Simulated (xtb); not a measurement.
xtb 6.7.1, GFN2-xTB: Sr(Br)2(tmeda) (C[N]1(C)CC[N](C)(C)->[Sr]<-1([Br])[Br]), 27 atoms. The geometry is a generated start, not checked to be a minimum at this level.

```
Property                  Result
-----------------  -------------
run flags                 --grad
method                  GFN2-xTB
--acc                1 (default)
--etemp (K)        300 (default)
basis functions               78
valence electrons             66
```

```xyz
27

Sr    -1.6182     1.1160     1.4166
Br    -2.7998    -1.3347     1.9569
Br    -0.4392     3.5597     0.8348
C     -2.1756    -0.5703    -1.6855
N     -1.0415     0.1735    -1.1451
C     -0.7230     1.2702    -2.0537
C      0.0979    -0.7353    -1.0140
C      1.2350    -0.1865    -0.1526
N      0.9079    -0.0793     1.2703
C      0.9075    -1.3968     1.8975
C      1.9166     0.7528     1.9192
H     -1.9338    -1.0162    -2.6601
H     -3.0281     0.0991    -1.8128
H     -2.4604    -1.3677    -1.0001
H     -0.4390     0.8966    -3.0472
H     -1.5913     1.9219    -2.1586
H      0.0927     1.8707    -1.6581
H     -0.2677    -1.6669    -0.5764
H      0.5088    -0.9706    -2.0106
H      1.5047     0.8105    -0.5064
H      2.1107    -0.8425    -0.2895
H      0.1330    -2.0258     1.4648
H      0.6940    -1.2963     2.9619
H      1.8780    -1.8972     1.7771
H      1.7116     0.8182     2.9883
H      1.8949     1.7587     1.5010
H      2.9247     0.3385     1.7823
```

One run each on 1 thread. Values of broydamp tried: 0.02, 0.05, 0.1, 0.2, 0.4 (default), 0.6, 0.8, 1.

How does the count of SCC iterations change with broydamp, and where is it least?

Fewest SCC iterations: 0.4 (default) with 19. The count rises to 34 at 0.02. All converge to one solution.

```
broydamp       SCC iterations            end
-------------  --------------  -------------
0.02                       34  same solution
0.05                       28  same solution
0.1                        21  same solution
0.2                        21  same solution
0.4 (default)              19  same solution
0.6                        23  same solution
0.8                        25  same solution
1                          26  same solution
```
